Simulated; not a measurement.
**(PbZrO3)4/(SrSnO3)4 cubic perovskite (001) superlattice on KTaO3 (PbZrO3 and SrSnO3 held in this type, which need not be the stable form; untilted, as the cell's symmetry holds it, where a distortion can lie lower; ending in P4mm with a mean c/a of 1.09, so no longer cubic)**

A (001) superlattice of 4 unit cells of PbZrO3 and 4 of SrSnO3 (both in the cubic perovskite type), in-plane lattice that of KTaO3; the cell holds Pb4O24Zr4Sr4Sn4 (PbZrO3 and SrSnO3 held in this type, which need not be the stable form; untilted, as the cell's symmetry holds it, where a distortion can lie lower; ending in P4mm with a mean c/a of 1.09, so no longer cubic).

Level of theory: PBE (plane waves to 420 eV, PAW). Scalar-relativistic, without spin–orbit coupling; with elements this heavy it can move edges by tenths of an eV. Its k-point mesh 6×6×1, Fermi–Dirac width 0.01 eV.

* **period**: 35.13 Å (the relaxed state is polar: in both layers the cations sit off their oxygen planes, all to the same side along the normal, and the cell is clearly longer than the bulk strains below would make it)
* **in-plane lattice vector**: 4.025 Å
* **strain of bulk PbZrO3 held on this lattice, in plane and along the normal**: -3.86 %, then +2.66 %
* **strain of bulk SrSnO3 held on this lattice, in plane and along the normal**: -2.01 %, then +1.18 %
* **PBE gap of the superlattice in this polar state, over the mesh and listed points off it**: 0.39 eV
* **band offsets**: not given, since the middle of a layer isn't like its bulk (the averaged potential bends, or planes rumple or pair)

```
CELL_PARAMETERS angstrom
      4.02460     0.00000     0.00000
      0.00000     4.02460     0.00000
      0.00000     0.00000    35.12525
ATOMIC_POSITIONS crystal
  Pb 0.00000 0.00000 0.99314
  O  0.50000 0.50000 0.00265
  Zr 0.50000 0.50000 0.06072
  O  0.50000 0.00000 0.07077
  O  0.00000 0.50000 0.07077
  Pb 0.00000 0.00000 0.11826
  O  0.50000 0.50000 0.12830
  Zr 0.50000 0.50000 0.18616
  O  0.50000 0.00000 0.19617
  O  0.00000 0.50000 0.19617
  Pb 0.00000 0.00000 0.24390
  O  0.50000 0.50000 0.25403
  Zr 0.50000 0.50000 0.31187
  O  0.50000 0.00000 0.32193
  O  0.00000 0.50000 0.32193
  Pb 0.00000 0.00000 0.36981
  O  0.50000 0.50000 0.37971
  Zr 0.50000 0.50000 0.43724
  O  0.50000 0.00000 0.44831
  O  0.00000 0.50000 0.44831
  Sr 0.00000 0.00000 0.49521
  O  0.50000 0.50000 0.50701
  Sn 0.50000 0.50000 0.56379
  O  0.50000 0.00000 0.57396
  O  0.00000 0.50000 0.57396
  Sr 0.00000 0.00000 0.62008
  O  0.50000 0.50000 0.63164
  Sn 0.50000 0.50000 0.68851
  O  0.50000 0.00000 0.69886
  O  0.00000 0.50000 0.69886
  Sr 0.00000 0.00000 0.74490
  O  0.50000 0.50000 0.75646
  Sn 0.50000 0.50000 0.81333
  O  0.50000 0.00000 0.82363
  O  0.00000 0.50000 0.82363
  Sr 0.00000 0.00000 0.86951
  O  0.50000 0.50000 0.88142
  Sn 0.50000 0.50000 0.93846
  O  0.50000 0.00000 0.94722
  O  0.00000 0.50000 0.94722
```
